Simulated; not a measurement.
Base system: Mg$_{2}$Sn (space group Fm-3m, No. 225; relaxed with 0.1 eV smearing).

```
Mg2Sn
1.0
    0.00000     3.40879     3.40879
    3.40879     0.00000     3.40879
    3.40879     3.40879     0.00000
Sn Mg
1 2
Cartesian
  0.00000   0.00000   0.00000
  1.70440   1.70440   1.70440
  5.11319   5.11319   5.11319
```

Cartesian axes are those of the cell as printed.

The values are results of PBE (plane waves to 420 eV, PAW, no SOC), not measurements.

Strains are applied to the cell and any free atomic positions relax; under biaxial strain the out-of-plane vector relaxes too; under stress the whole cell relaxes.

One change was made to it. Results:

```json
[
 {"quantity": "energy relative to the base (free energy F)", "base": "0 meV/atom", "after": "+13 meV/atom"},
 {"quantity": "volume per atom", "base": "26.41 Å³", "after": "27.15 Å³"}
]
```

Question: Name the change that was made.
A. biaxial strain −0.53 %, plane normal [111], relaxed out of plane
B. uniaxial stress, 3 GPa tension along z
C. strain tensor (xx, yy, zz, yz, xz, xy) = (−0.96, +0.61, −0.24, −0.97, −0.21, +1.47) %

Answer: B, uniaxial stress, 3 GPa tension along z. For comparison, the energy relative to the base in the other runs: strain tensor (xx, yy, zz, yz, xz, xy) = (−0.96, +0.61, −0.24, −0.97, −0.21, +1.47) % gives +3.6 meV/atom; biaxial strain −0.53 %, plane normal [111], relaxed out of plane gives +0.4 meV/atom.

Stability under load was not tested beyond the relaxation.

The program is an electronic-structure code.
